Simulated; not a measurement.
```
CELL_PARAMETERS angstrom
      3.31285     0.00000     0.00000
     -1.65642     2.86901     0.00000
      0.00000     0.00000    24.49000
ATOMIC_POSITIONS crystal
  S  0.66667 0.33333 0.36859
  Ta 0.33333 0.66667 0.43259
  S  0.66667 0.33333 0.49647
  Zn 0.33333 0.66667 0.63005
  O  0.66667 0.33333 0.63213
```

The numbers are results of PBE+D3(BJ) (plane waves to 420 eV, PAW), not measurements. Spin–orbit coupling is left out; the runs are not spin-polarised. Its k-point mesh 15×15×1, Fermi–Dirac width 0.05 eV. A dipole correction is on.

Question: Name the layers and their stacking, and give its binding and band alignment.

Answer: ZnO-ML (1×1) on TaS2 (1×1), started at parallel, no shift (TaS2 trigonal-prismatic (1H); facing O atop S, held by symmetry; ZnO-ML a predicted or substrate-bound sheet, here free; layers strained to one cell).
The step of the vacuum level across the stack (top less bottom) is -0.43 eV, the in-plane strain of ZnO-ML against the same sheet relaxed alone comes out as +1.3 % and the interaction energy of the frozen layers is -19.8 meV/Å². The interaction energy without the D3 term at this geometry is +2.1 meV/Å² and the work functions of the lower and upper faces is 5.93 and 5.50 eV. The electron and hole barriers of ZnO-ML, by shifting the isolated sheet's edges rigidly with the potential inside it is 1.64 and 0.01 eV and the work function of the TaS2 layer alone, frozen as in the stack, is 5.90 eV. The electron barrier by the Schottky–Mott rule, from the layers frozen as in the stack comes out as 2.39 eV.
